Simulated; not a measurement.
Magnetic orders in CaMn2P2

The parent structure is CaMn2P2 (space group P-3m1, No. 164; a = 3.7270 Å, c = 6.6855 Å; ferromagnetic; a cell from a computed database, its experimental status unchecked).

Each order is relaxed in cell and atoms; arrows give the starting signs on the magnetic atoms.

Computed with PBEsol (PAW; 420 eV plane waves; no SOC).

Notes on the quantities. energy relative to the base: σ→0; to 0.01 eV only: unlike meshes or grids.

| variant | largest site moment | energy relative to the base | magnetic state | volume per atom |
|---|---|---|---|---|
| base | 1.59 μB | 0.00 eV/atom | ferromagnetic | 16.08 Å³ |
| ↑↓ start, q = (0, 0, 0), 5 atoms | 2.09 μB | +0.01 eV/atom | antiferromagnetic (moments cancel) | 16.66 Å³ |
| ↑↓↑↓ start, q = (0, 0, 1/2), 10 atoms | 1.66 μB | 0.00 eV/atom | antiferromagnetic (moments cancel) | 16.11 Å³ |
| non-magnetic | – | +0.04 eV/atom | – | 15.80 Å³ |
| ↑↓↓↑ start, q = (0, 1/2, 1/2), 10 atoms | 1.59 μB | 0.00 eV/atom | ferromagnetic | 16.08 Å³ |

Other magnetic orders, which the real material may have, were not ruled out. Whether these cells are dynamically stable was not tested. Starting moments died away, wholly or in part, for ↑↓↓↑ start, q = (0, 1/2, 1/2), 10 atoms; another magnetic solution may exist. Spin-polarised in the final run: ↑↓ start, q = (0, 0, 0), 5 atoms, base, ↑↓↑↓ start, q = (0, 0, 1/2), 10 atoms and ↑↓↓↑ start, q = (0, 1/2, 1/2), 10 atoms; the other runs are not. CaMn2P2 has a high density of states at the Fermi level and may be magnetic at this level.
